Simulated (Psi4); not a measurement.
Psi4 1.11, WB97X/def2-svp: Ta(Me)4(SH) ([CH3][Ta]([CH3])([CH3])([CH3])[SH]), 19 atoms. The geometry is a generated start, not checked to be a minimum at this level.

| Property | Value |
|---|---|
| task | energy |
| method | wb97x |
| basis | def2-svp |
| memory | 3 GB |
| maxiter | 100 |
| keys of the molecule block | symmetry c1 |
| scf_type | df (default) |
| e_convergence | 1e-06 (default) |
| d_convergence | 1e-06 (default) |
| dft_radial_points | 75 (default) |
| dft_spherical_points | 302 (default) |
| effective core potentials | those of the basis set, past Kr |
| basis functions | 171 |
| grid points | 404470 |

```xyz
19

Ta    -0.5354    -0.1627    -0.1214
C      0.8818    -1.2868     1.3178
H      1.1147    -0.7006     2.2043
H      1.8233    -1.5478     0.8391
H      0.3996    -2.2130     1.6412
C      0.1323     1.7667    -1.2004
H      1.1624     1.9867    -0.9234
H     -0.4824     2.6198    -0.9176
H      0.0924     1.6587    -2.2837
C     -0.7175     1.3146     1.6243
H      0.1420     1.9506     1.8344
H     -0.9583     0.7692     2.5406
H     -1.5675     1.9695     1.4076
C      0.8217    -1.0788    -1.7302
H      0.3307    -0.9469    -2.6966
H      0.9088    -2.1545    -1.5594
H      1.8277    -0.6757    -1.8166
S     -2.7783    -1.0972    -0.4594
H     -2.5980    -2.1717     0.2995
```

Charge 0 and multiplicity 1 are set for this test and not shown to be the ground state.

With the defaults (damping_percentage = 0, diis = true, scf_initial_accelerator = adiis, level_shift = 0, level_shift_cutoff = 0.01, guess = auto, which took SAD, diis_max_vecs = 10, diis_start = 1) it converges in 11 SCF iterations. One run each on 2 threads, with these changes:
- diis_max_vecs = 20
- damping_percentage = 60, diis = false, scf_initial_accelerator = none
- level_shift = 0.1, level_shift_cutoff = 0.001
- guess = core
- damping_percentage = 60
- diis_start = 4
- guess = gwh
- damping_percentage = 20
- guess = huckel

**Question.** Which of these changes keep the SCF from converging, or lead it to another solution?

**Answer.** No convergence: damping_percentage = 60; damping_percentage = 60, diis = false, scf_initial_accelerator = none (the run ends without SCF convergence in 100 iterations). The rest reach the solution of the defaults.

```tsv
setting	SCF iterations	end
the defaults	11	same solution
level_shift = 0.1, level_shift_cutoff = 0.001	11	same solution
diis_max_vecs = 20	11	same solution
guess = huckel	12	same solution
diis_start = 4	14	same solution
guess = core	15	same solution
guess = gwh	15	same solution
damping_percentage = 20	19	same solution
damping_percentage = 60	100	no convergence
damping_percentage = 60, diis = false, scf_initial_accelerator = none	100	no convergence
```
